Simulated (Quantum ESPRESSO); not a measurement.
A self-consistent single point of Sc2Ge2O7 (Fd-3m, 22 atoms in the cell) with Quantum ESPRESSO.

Level of theory: PBEsol, GBRV 1.5 ultrasoft (PBESOL) pseudopotentials (plane waves; Quantum ESPRESSO).

The input file:

```fortran
&CONTROL
    calculation = 'scf',
    prefix = 'Sc2Ge2O7',
    outdir = './tmp/',
    pseudo_dir = './',
    tprnfor = .true.,
    tstress = .true.,
/
&SYSTEM
    ibrav = 0,
    nat = 22,
    ntyp = 3,
    ecutwfc = 30,
    ecutrho = 240,
    occupations = 'smearing',
    smearing = 'fermi-dirac',
    degauss = 0.00147,
/
&ELECTRONS
    conv_thr = 1.0d-9,
/
ATOMIC_SPECIES
Sc    44.9559  sc_pbesol_v1.uspp.F.UPF
Ge    72.6300  ge_pbesol_v1.4.uspp.F.UPF
O     15.9990  o_pbesol_v1.2.uspp.F.UPF
ATOMIC_POSITIONS {angstrom}
Sc    1.25703075    1.25703075    1.25703075
Sc    1.25703075    3.77109225    3.77109225
Sc    3.77109225    3.77109225    1.25703075
Sc    3.77109225    1.25703075    3.77109225
Ge    3.77109225    6.28515375    3.77109225
Ge    6.28515375    6.28515375    6.28515375
Ge    6.28515375    3.77109225    3.77109225
Ge    3.77109225    3.77109225    6.28515375
O     2.51406150    2.51406150    2.51406150
O     0.00000000    0.00000000    0.00000000
O     2.94728458    5.02812300    5.02812300
O     7.54218450    5.46134608    7.54218450
O     7.10896142    5.02812300    5.02812300
O     7.54218450    9.62302292    7.54218450
O     5.02812300    2.94728458    5.02812300
O     7.54218450    7.54218450    5.46134608
O     5.02812300    7.10896142    5.02812300
O     7.54218450    7.54218450    9.62302292
O     5.02812300    5.02812300    2.94728458
O     5.46134608    7.54218450    7.54218450
O     5.02812300    5.02812300    7.10896142
O     9.62302292    7.54218450    7.54218450
K_POINTS {automatic}
5 5 5  0 0 0
CELL_PARAMETERS {angstrom}
   0.00000000     5.02812300     5.02812300
   5.02812300     0.00000000     5.02812300
   5.02812300     5.02812300     0.00000000
```

Output (repeated stretches shortened):

```
     Self-consistent Calculation

     iteration #  1     ecut=    30.00 Ry     beta= 0.70

     total energy              =   -1679.88600870 Ry
     estimated scf accuracy    <       5.69942478 Ry

     iteration #  2     ecut=    30.00 Ry     beta= 0.70

     total energy              =   -1674.50244133 Ry
     estimated scf accuracy    <      38.56513182 Ry

     iteration #  3     ecut=    30.00 Ry     beta= 0.70

     total energy              =   -1682.77585057 Ry
     estimated scf accuracy    <       2.02138300 Ry

   [... 9 blocks of this kind left out ...]

     iteration # 13     ecut=    30.00 Ry     beta= 0.70

     total energy              =   -1682.74448097 Ry
     estimated scf accuracy    <          4.1E-09 Ry

     iteration # 14     ecut=    30.00 Ry     beta= 0.70
     End of self-consistent calculation

     the Fermi energy is    10.0653 ev

!    total energy              =   -1682.74448097 Ry
     estimated scf accuracy    <          1.5E-10 Ry
     smearing contrib. (-TS)   =      -0.00000000 Ry
     internal energy E=F+TS    =   -1682.74448097 Ry

     convergence has been achieved in  14 iterations

     Forces acting on atoms (cartesian axes, Ry/au):

     atom    1 type  1   force =    -0.00000000    0.00000000    0.00000000
     atom    2 type  1   force =     0.00000000   -0.00000000   -0.00000000
     atom    3 type  1   force =    -0.00000000   -0.00000000    0.00000000
     atom    4 type  1   force =    -0.00000000    0.00000000   -0.00000000
     atom    5 type  2   force =    -0.00000000    0.00000000   -0.00000000
   [... lines left out ...]

     Total force =     0.005705     Total SCF correction =     0.000000

          total   stress  (Ry/bohr**3)                   (kbar)     P=     -359.80
  -0.00244587   0.00000000   0.00000000         -359.80        0.00        0.00
   0.00000000  -0.00244587   0.00000000            0.00     -359.80        0.00
   0.00000000   0.00000000  -0.00244587            0.00        0.00     -359.80

   JOB DONE.
```

The run converged in 14 iterations. For comparison: a first run was changed to give this one (lattice scaled by 1.03; ecutwfc: 50 Ry → 30 Ry; ecutrho: 400 Ry → 240 Ry), and from it to this one the free energy goes up by 222 meV/atom, the pressure goes from -9.59 to -35.98 GPa, the largest force goes from 0.141 to 0.042 eV/Å and the gap on the mesh goes from 3.594 to 2.556 eV. These differences mix the stretch of the lattice with the smaller basis: a lower cutoff by itself raises the total energy and adds a spurious (Pulay) part to the pressure, so neither change is the effect of strain alone.

The starting cell comes from a database of computed structures (which also holds hypothetical and non-ambient phases and stackings), without a prior relaxation at this level. Its lattice was rescaled by a random factor within 2.5 % of one. For this run, on top of that: lattice scaled by 1.03.

Cost on one core of a shared machine: roughly 4 min.
